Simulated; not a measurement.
# Response to strain in MoSi2

Base system: MoSi2 (space group I4/mmm, No. 139; a = 3.1740 Å, c = 7.7787 Å; relaxed with 0.1 eV smearing). Axes: x, y, z lie along a, b, c of the conventional cell.

Strains are applied to the cell and any free atomic positions relax; under biaxial strain the out-of-plane vector relaxes too.

Calculations: LDA (plane waves to 420 eV, PAW, scalar-relativistic without spin-orbit coupling).

Notes on the quantities. pressure: mean of the normal stresses, compression positive.

| variant | pressure | out-of-plane strain |
|---|---|---|
| base | 0.0 GPa | – |
| biaxial strain −3.00 %, plane normal [001], relaxed out of plane | 11.4 GPa | +1.32 % |
| biaxial strain −2.50 %, plane normal [001], relaxed out of plane | (withheld) | (withheld) |
| biaxial strain −2.00 %, plane normal [001], relaxed out of plane | 7.4 GPa | +0.83 % |
| biaxial strain −1.50 %, plane normal [001], relaxed out of plane | 5.4 GPa | +0.61 % |
| biaxial strain −1.00 %, plane normal [001], relaxed out of plane | 3.6 GPa | +0.39 % |
| biaxial strain −0.50 %, plane normal [001], relaxed out of plane | 1.7 GPa | +0.19 % |
| biaxial strain +1.00 %, plane normal [001], relaxed out of plane | -3.3 GPa | -0.36 % |
| biaxial strain +1.50 %, plane normal [001], relaxed out of plane | -4.8 GPa | -0.53 % |
| biaxial strain +2.50 %, plane normal [001], relaxed out of plane | -7.7 GPa | -0.84 % |

Task: Complete the table.

Result: 
- biaxial strain −2.50 %, plane normal [001], relaxed out of plane, pressure: 9.4 GPa
- biaxial strain −2.50 %, plane normal [001], relaxed out of plane, out-of-plane strain: +1.07 %

No phonon test of stability was made. The final runs are not spin-polarised.

The program is a first-principles code.
